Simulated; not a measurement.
Consider Bi$_{2}$Se$_{3}$ (space group R-3m, No. 166; a = 4.144 Å, c = 28.448 Å (hexagonal axes)).

(Cell as relaxed with PBE-D3(BJ).)

Levels (PAW): PBE-D3(BJ) (420 eV, spin-orbit coupling left out); r2SCAN+rVV10 (500 eV, spin-orbit coupling left out).

Each level relaxes its own structure.

```csv
base,PBE-D3(BJ),r2SCAN+rVV10
volume per atom,28.21 Å³,29.02 Å³
lattice parameter a,4.144 Å,4.145 Å
band gap,0.16 eV,0.60 eV
```

Now apply this change: holes 2.0×10^21 cm⁻³, on a uniform background at fixed cell.

```json
[
 {"quantity": "gap between the host's bands", "PBE-D3(BJ)": "0.23 eV", "r2SCAN+rVV10": "[?]"},
 {"quantity": "largest internal atomic displacement", "PBE-D3(BJ)": "0.011 Å", "r2SCAN+rVV10": "[?]"},
 {"quantity": "shift of the gap caused by the change", "PBE-D3(BJ)": "+0.07 eV", "r2SCAN+rVV10": "[?]"},
 {"quantity": "gap character", "PBE-D3(BJ)": "direct at Γ", "r2SCAN+rVV10": "[?]"}
]
```

Task: Given the PBE-D3(BJ) results, estimate those of r2SCAN+rVV10.

Result: 
- gap between the host's bands, r2SCAN+rVV10: 0.66 eV
- largest internal atomic displacement, r2SCAN+rVV10: 0.016 Å
- shift of the gap caused by the change, r2SCAN+rVV10: +0.07 eV
- gap character, r2SCAN+rVV10: direct at Γ

PBE-D3(BJ)'s gap between the host's bands lies 0.43 eV below r2SCAN+rVV10's; PBE-D3(BJ)'s largest internal atomic displacement lies 0.005 Å below r2SCAN+rVV10's; the two agree on the shift of the gap caused by the change and gap character. Neither level is exact; r2SCAN+rVV10 is the comparison here, not a measurement.

Carriers are added with a uniform compensating background; total energy and stress of such cells depend on the potential's zero and are not compared; many-body gap narrowing is missing at this level. Spin-orbit coupling, missing from the scalar runs, can matter with Bi. Stability against distortions was not tested. The zero or small gap of Bi2Se3 can change with the level of theory.
